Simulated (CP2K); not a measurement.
**A short convergence ladder for KF (I4mm, 2 atoms in the cell)**

```
CELL_PARAMETERS angstrom
      3.80194     0.00000     0.00000
      1.90097     3.29257     0.00000
      1.90097     1.09752     3.10427
ATOMIC_POSITIONS crystal
  K  0.00930 0.00930 0.99070
  F  0.50000 0.50000 0.50000
```

Base method: PBE, GPW, DZVP-MOLOPT-SR-GTH basis, GTH-PBE potentials (GTH_POTENTIALS) run with CP2K.

Base settings: CUTOFF = 550 Ry; REL_CUTOFF = 60 Ry; SMEAR/METHOD = FERMI_DIRAC; ELECTRONIC_TEMPERATURE = 580.23 K; KPOINTS/SCHEME = MONKHORST-PACK 4 4 4; GAMMA_CENTERED = T; XC_FUNCTIONAL = PBE; K/BASIS_SET = DZVP-MOLOPT-SR-GTH; K/POTENTIAL = GTH-PBE-q9; F/BASIS_SET = DZVP-MOLOPT-SR-GTH.

**The width of Fermi-Dirac smearing**

The mesh stays at the base's, so the ladder's end is converged at best in this setting alone.

Only quantities that move along the ladder and can be compared are tabulated.

```tsv
ELECTRONIC_TEMPERATURE	free energy less the last step's (meV/atom)	pressure (GPa)
11604.5 K	-49.55	2.02
5802.26 K	-0.48	1.04
2320.9 K	0.00	1.02
1160.45 K	0.00	1.02
232.09 K	0.00	1.02
```

Widest ELECTRONIC_TEMPERATURE that holds the free energy within 2 meV/atom of the last step, with all finer ones: 5802.26 K; the step before is off by 50 meV/atom.

Widest ELECTRONIC_TEMPERATURE that holds the pressure within 0.5 GPa of the last step, with all finer ones: 5802.26 K; the step before is off by 1.00 GPa.

On the base run: the starting cell has typed, rounded lattice constants, without a prior relaxation at this level. Its lattice was rescaled by up to half a per cent. One atom was moved a little off its site on purpose. Values carry the incompleteness of an atom-centred basis.
